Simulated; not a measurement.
# InSe, stacking variants

Consider InSe in the beta-GaS type structure (space group P6_3/mmc, No. 194; a = 4.017 Å, c = 16.933 Å; layered, stacked along the Cartesian z axis).

Each stacking is fully relaxed; a/√3 is a third of the long diagonal of a hexagonal layer's cell, and shifts in brackets are in units of the in-plane vectors.

Level of theory: r2SCAN+rVV10 (PAW; 500 eV plane waves; no SOC).

Notes on the quantities. energy relative to the base: σ→0; gap character: in this cell's own zone, which can be folded.

```csv
variant,energy relative to the base,gap character,density,band gap
base,0 meV/atom,direct at Γ,5.44 g/cm³,0.85 eV
"two layers a cell, second turned by 180° and shifted by a/√3 the other way, start P6_3/mmc",+22 meV/atom,direct at Γ,5.04 g/cm³,1.25 eV
"two layers a cell, second shifted by a/√3 one way, start P-6m2",0 meV/atom,direct at Γ,5.47 g/cm³,0.80 eV
"two layers a cell, second turned by 180° and shifted by a/√3 one way, start P6_3/mmc",0 meV/atom,direct at Γ,5.49 g/cm³,0.74 eV
"one layer a cell, next layer not shifted, start P-6m2",+22 meV/atom,direct at A,5.03 g/cm³,1.26 eV
"one layer a cell, next layer shifted by a/√3 one way, start R3m",0 meV/atom,direct at T,5.46 g/cm³,0.80 eV
```

Whether these cells are dynamically stable was not tested. Labels are those of the standard path for the cell's own space group.
